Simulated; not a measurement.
(Pb,Sn)Se: PbSnSe$_{2}$

A 32-atom cell of (Pb,Sn)Se started in the rock salt structure, site fractions Pb 0.500, Sn 0.500, short-range order -0.08 among the nearest mixed sites (0 is random, a negative value favours unlike neighbours), space group Fmm2 at the end, an ordered arrangement that its symmetry holds.

The mixing enthalpy is taken against the end members in the rock salt type (which need not be the stable form of SnSe), relaxed in the same cell and mesh, with SnSe held in the symmetric form, which may not be a minimum.

These are PBE (plane waves to 420 eV, PAW) values and carry that method's errors. Scalar-relativistic, without spin–orbit coupling; with elements this heavy it can move edges by tenths of an eV. Its k-point mesh 3×3×3, Fermi–Dirac width 0.01 eV.

- volume per atom = 29.00 Å³
- Se–Sn bonds (within 1.22 times the sum of covalent radii) = 3.054 Å on average, from 3.027 to 3.081 (48)
- Pb–Se bonds (within 1.22 times the sum of covalent radii) = 3.091 Å on average, from 3.066 to 3.118 (48)
- mixing enthalpy per site of the mixed sublattice = 8 meV
- departure of the mean lattice parameter from Vegard's line = under 0.15 %, inside the noise of the relaxations
- PBE gap over the mesh and listed points off it = closed or nearly so

```xyz
32
Lattice="-6.1447 6.1446 6.1447 6.1446 -6.1446 6.1446 6.1447 6.1446 -6.1447" Properties=species:S:1:pos:R:3 pbc="T T T"
Sn     6.1447     3.0725    -3.0645
Pb     6.1383     0.0056    -0.0063
Pb     6.1443    -3.0780     3.0725
Pb     3.0786     6.1501    -3.0660
Pb     0.0063    -0.0003     0.0002
Sn     3.0802     3.0725     0.0000
Pb     3.0660    -0.0003     3.0721
Sn     6.1523     3.0808     3.0645
Sn     3.0645    -3.0638     6.1523
Pb     0.0002     6.1443     0.0063
Sn    -0.0079     3.0725     3.0723
Pb     3.0721     6.1443     3.0660
Sn     0.0000    -0.0078     6.1447
Pb     3.0725     3.0665     6.1443
Sn    -3.0724     6.1368     3.0723
Sn    -3.0724     3.0725     6.1367
Se     3.0350    -0.0368     6.1819
Se    -3.0726     3.1078     3.0721
Se     3.1098     6.1441    -0.0002
Se    -0.0377     3.0340     6.1070
Se     3.0727     3.0725     3.0344
Se     0.0372    -0.0368     9.1796
Se     0.0379     9.2171    -0.0004
Se     3.0725    -0.0005    -0.0375
Se    -0.0375     6.1441     3.0725
Se     3.0344    -3.0721     3.0727
Se     9.2167     0.0399     0.0002
Se    -0.0004     3.0725     0.0379
Se     3.1100     3.0340    -3.0347
Se    -0.0002    -0.0005     3.1098
Se     6.1449     3.1078     0.0002
Se     6.1449     0.0399     3.0720
```
